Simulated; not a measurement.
Defect calculation: Pd_Si in silicon

Calculation: PBE, PAW (plane waves to 420 eV). Cell: 64 sites, 2×2×2; final energies on a 2×2×2 shifted mesh. Site at the start: the Si site. Finite-size correction: monopole term and site-potential alignment. Dielectric constants: PBE linear response of the host. Host gap at this level: 0.61 eV. These values are not converged in cell size to better than tenths of an eV. Levels are measured in PBE's own, too narrow, gap. Spin–orbit coupling is left out. Each charge was run from one starting moment only (0 μB for charges 0 and −2, 1 μB for +1 and −1). The neutral defect's triplet wasn't tried. Since its level is filled in part and its surroundings stay nearly undistorted, a state with spin or a larger distortion may lie lower, and with it E_f.

Formation energies E_f are given with the Fermi level at the valence-band maximum. Chemical conditions: host crystal and elements as references (Δμ(Si) = 0.00 eV, Δμ(Pd) = 0.00 eV; Pd taken from its element, since no compound that bounds it was computed at this level; only phases computed here count, gases as isolated molecules at 0 K). Reference phases: Pd: fcc Pd, Si: silicon.

```tsv
charge	moment (μB)	largest move off a lattice site (Å)	image correction with alignment (eV)	E_f, host crystal and elements as references (eV)
+1†	1.0	0.03	0.19	–
0†	not spin-polarised	0.01	0.00	0.68
−1*	1.0	0.07	–	–
−2†	not spin-polarised	0.13	0.29	–
```

* At charge −1 the carriers aren't clearly localised at the defect at this level, so this cell gives it no level.

† Not settled in this cell, so no level is given: charge +1: a level filled in part, level within 0.1 eV of a band edge or past it; charge 0: a level filled in part, carriers not clearly localised; charge −2: level within 0.1 eV of a band edge or past it.

All states together cost very roughly 30 core-minutes.
